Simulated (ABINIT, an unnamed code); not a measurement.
An ABINIT input for a self-consistent single point of LaSi₂Ru₃ (P6/mmm, 6 atoms in the cell) (DFT, PBEsol, plane waves, PAW (JTH v2.0 PBE PAW, files made for PBE)):

```
# LaSi2Ru3, JTH v2.0 PBE PAW
pp_dirpath "./"
pseudos "La.GGA_PBE-JTH.xml, Si.GGA_PBE-JTH.xml, Ru.GGA_PBE-JTH.xml"
acell 5.7499758342 5.7499758342 3.4625760000 Angstrom
rprim
         1.0000000000    0.0000000067    0.0000000000
        -0.5000000058    0.8660254004    0.0000000000
         0.0000000000    0.0000000000    1.0000000000
natom 6
ntypat 3
znucl 57 14 44
typat 1 2 2 3 3 3
xcart
         0.0000000000    0.0000000000    0.0000000000
        -0.0000000420    6.2734184831    0.0000000000
         5.4329397540    3.1367092779    0.0000000000
        -2.7164699189    4.7050638442    3.2716601629
         5.4329397749    0.0000000363    3.2716601629
         2.7164698560    4.7050638805    3.2716601629
ecut 26
pawecutdg 52
pawxcdev 0
ixc -116133
occopt 7
tsmear 0.1 eV
nband 43
kptopt 1
ngkpt 5 5 7
nshiftk 1
shiftk 0 0 0
nstep 100
tolvrs 1.0e-11
prtwf 0
prtden 0
prtvol 1
enunit 2
```

Q: Translate this input to the unnamed code.

A: This is the input that was run; spellings and numerical settings could be chosen otherwise.

Unnamed-code input:
```yaml
# LaSi2Ru3
crystal:
  lattice:
    - [5.749976, 0.000000, 0.000000]
    - [-2.874988, 4.979625, 0.000000]
    - [0.000000, 0.000000, 3.462576]
  atoms:
    - { symbol: La, position: [0.000000, 0.000000, 0.000000] }
    - { symbol: Si, position: [0.333333, 0.666667, 0.000000] }
    - { symbol: Si, position: [0.666667, 0.333333, 0.000000] }
    - { symbol: Ru, position: [0.000000, 0.500000, 0.500000] }
    - { symbol: Ru, position: [0.500000, 0.000000, 0.500000] }
    - { symbol: Ru, position: [0.500000, 0.500000, 0.500000] }
kpoints:
  mp_grid: { grid: [5, 5, 7] }
hamiltonian:
  xc: pbesol
  pseudopotentials: { paw: { folder: ./paw }, kind: paw }
scf:
  occupations: { method: gaussian, width: 0.1 }
output:
  forces: true
  eigenvalues: true
  stress: true
```

Basis settings and potentials, where a program has them, do not carry over. This input uses DFT, PBEsol, plane waves, PAW files made with PBE. Both were run: pressure -1.45 GPa in ABINIT and -1.79 in the unnamed code. The unnamed code's pressure is the one without its finite-basis correction.

On the unnamed code: the starting cell comes from a database of computed structures (which also holds hypothetical and non-ambient phases and stackings), without a prior relaxation at this level. Its lattice was rescaled by a random factor within 2.5 % of one. Spin polarisation is off.

On ABINIT: the starting cell comes from a database of computed structures (which also holds hypothetical and non-ambient phases and stackings), without a prior relaxation at this level. Its lattice was rescaled by a random factor within 2.5 % of one. Spin polarisation is off. The potentials were made for another functional than the one used.
